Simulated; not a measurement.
Short convergence ladders for a (001) slab of HgF (cut from a parent of space group no. 139; 8 atoms in the cell)

```
CELL_PARAMETERS angstrom
      3.66993     0.00000     0.00000
      0.00000     3.66993     0.00000
      0.00000     0.00000    22.51990
ATOMIC_POSITIONS crystal
  Hg 0.50000 0.50000 0.44319
  Hg 0.00000 0.00000 0.31084
  F  0.50000 0.50000 0.34659
  F  0.00000 0.00000 0.40744
  Hg 0.00000 0.00000 0.68916
  Hg 0.50000 0.50000 0.55681
  F  0.00000 0.00000 0.59256
  F  0.50000 0.50000 0.65341
```

Base method: LDA (PW92), default PAW files made with PBE (plane waves).

Base settings: basis.ecutwfc = 30.9 Ry; kpoints.mp_grid.grid = 6 6 1; hamiltonian.xc = lda; hamiltonian.pseudopotentials = {kind: paw} (the program's default PAW files); scf.occupations.method = fermi_dirac; scf.occupations.width = 0.0037 Ry.

The count of work is k-points × plane waves × bands × iterations; it is no time. Core times come from one kind of shared machine, to one figure; runs under 30 s give none.

**The vacuum**

The mesh stays at the base's, so the ladder's end is converged at best in this setting alone.

Only quantities that move along the ladder and can be compared are tabulated.

```tsv
vacuum between outermost atoms (Å)	free energy less the last step's (meV/atom)	largest difference of a force vector from the last step's (eV/Å)	count of work / last
3.0	-217.13	1.773	0.27
4.0	-45.13	0.505	0.29
5.0	-7.33	0.074	0.32
6.0	-1.03	0.011	0.41
7.0	-0.14	0.002	0.41
8.0	-0.03	0.000	0.43
10.0	0.07	0.002	0.48
12.0	0.00	0.000	0.53
14.0	-0.04	0.001	0.58
17.0	0.01	0.000	0.66
20.0	0.00	0.000	0.74
25.0	-0.02	0.003	0.87
30.0	0.00	0.000	1.0
```

Smallest vacuum between outermost atoms (Å) that holds the free energy within 5 meV/atom of the last step, with all finer ones: 6.0, at 0.41 of the last step's count of work; the step before is off by 7.3 meV/atom.

Smallest vacuum between outermost atoms (Å) that holds the forces within 0.02 eV/Å of the last step, with all finer ones: 6.0, at 0.41 of the last step's count of work; the step before is off by 0.074 eV/Å.

**The k-point mesh**

Only quantities that move along the ladder and can be compared are tabulated.

| kpoints.mp_grid.grid | free energy less the last step's (meV/atom) | largest difference of a force vector from the last step's (eV/Å) | count of work / last | core time / last (rough) |
|---|---|---|---|---|
| 2 2 1 | 64.18 | 0.089 | 0.056 | – |
| 3 3 1 | 4.98 | 0.100 | 0.043 | – |
| 4 4 1 | -4.08 | 0.023 | 0.085 | – |
| 5 5 1 | 3.39 | 0.033 | 0.085 | – |
| 6 6 1 | 0.89 | 0.014 | 0.14 | – |
| 7 7 1 | -0.02 | 0.008 | 0.14 | – |
| 8 8 1 | 0.93 | 0.010 | 0.21 | – |
| 9 9 1 | -0.47 | 0.005 | 0.19 | – |
| 11 11 1 | 0.00 | 0.002 | 0.27 | – |
| 12 12 1 | -0.12 | 0.002 | 0.40 | – |
| 14 14 1 | -0.11 | 0.001 | 0.46 | 0.5 |
| 17 17 1 | -0.03 | 0.001 | 0.64 | 0.6 |
| 20 20 1 | 0.01 | 0.000 | 0.85 | 0.8 |
| 23 23 1 | 0.00 | 0.000 | 1.0 | 1 |

Coarsest kpoints.mp_grid.grid that holds the forces within 0.02 eV/Å of the last step, with all finer ones: 6 6 1, at 0.14 of the last step's count of work; the step before is off by 0.033 eV/Å.

Coarsest kpoints.mp_grid.grid that holds the free energy within 2 meV/atom of the last step, with all finer ones: 6 6 1, at 0.14 of the last step's count of work; the step before is off by 3.4 meV/atom.

**The plane-wave cutoff**

The mesh stays at the base's, so the ladder's end is converged at best in this setting alone.

Only quantities that move along the ladder and can be compared are tabulated.

| basis.ecutwfc | free energy less the last step's (meV/atom) | largest difference of a force vector from the last step's (eV/Å) | count of work / last |
|---|---|---|---|
| 15.4 Ry | 8039.78 | 0.477 | 0.15 |
| 18.4 Ry | 2202.94 | 0.518 | 0.16 |
| 21.7 Ry | 503.18 | 0.115 | 0.21 |
| 26.1 Ry | 62.45 | 0.006 | 0.27 |
| 30.9 Ry | 5.68 | 0.001 | 0.35 |
| 37.1 Ry | 1.12 | 0.001 | 0.46 |
| 46.3 Ry | 0.81 | 0.000 | 0.65 |
| 61.7 Ry | 0.00 | 0.000 | 1.0 |

Coarsest basis.ecutwfc that holds the free energy within 5 meV/atom of the last step, with all finer ones: 37.1 Ry; the step before is off by 5.7 meV/atom.

Coarsest basis.ecutwfc that holds the forces within 0.005 eV/Å of the last step, with all finer ones: 30.9 Ry, at 0.35 of the last step's count of work; the step before is off by 0.006 eV/Å.

On the base run: the starting cell comes from a database of computed structures (which also holds hypothetical and non-ambient phases and stackings), without a prior relaxation at this level. The slab is cut from that crystal, and its faces are unrelaxed. Its lattice was rescaled by up to half a per cent. Spin polarisation is off, though cut faces can carry moments; the slab shows no gap.

Keys are those of the program.
